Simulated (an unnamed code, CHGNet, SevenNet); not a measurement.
How the lattice parameter a of SiNi₂ (P6₃/mmc, No. 194, 6 atoms in the cell; start mp-507; a measured phase of this formula has another space group) moves with the method

No measured value is used here.

```csv
level (code),value (Å)
CHGNet-r²SCAN,3.888
SevenNet-0,3.918
SevenNet-l3i5,3.909
LDA (unnamed code),[?]
PBE (unnamed code),[?]
PBEsol (unnamed code),3.869
PBE-D3(BJ) (unnamed code),3.871
PBE-D4 (unnamed code),3.875
r²SCAN (unnamed code),3.870
r²SCAN-D4 (unnamed code),3.859
r²SCAN+rVV10 (unnamed code),[?]
```

Some entries are withheld; supply them.


- LDA (unnamed code), value (Å): 3.832
- PBE (unnamed code), value (Å): 3.912
- r²SCAN+rVV10 (unnamed code), value (Å): 3.862

The crystal itself was run without spin with LDA, PBE, PBEsol, PBE-D3(BJ), PBE-D4, r²SCAN, r²SCAN-D4, r²SCAN+rVV10; a magnetic state was not tried in these runs. CHGNet-r²SCAN, SevenNet-0, SevenNet-l3i5, LDA, PBE, PBEsol, PBE-D3(BJ), PBE-D4, r²SCAN, r²SCAN-D4, r²SCAN+rVV10: the relaxation could not lower the start's symmetry, so the cell can be a saddle point above a distorted one. The unnamed code's density-functional and Hartree–Fock values are scalar-relativistic unless marked +SOC, with PAW data made under PBE.

Machine-learned potentials (CHGNet-r²SCAN, SevenNet-0, SevenNet-l3i5) are trained on DFT data: a solid inside that data is no test of them.

A start named mp-… is a Materials Project structure, which need not be a measured phase.
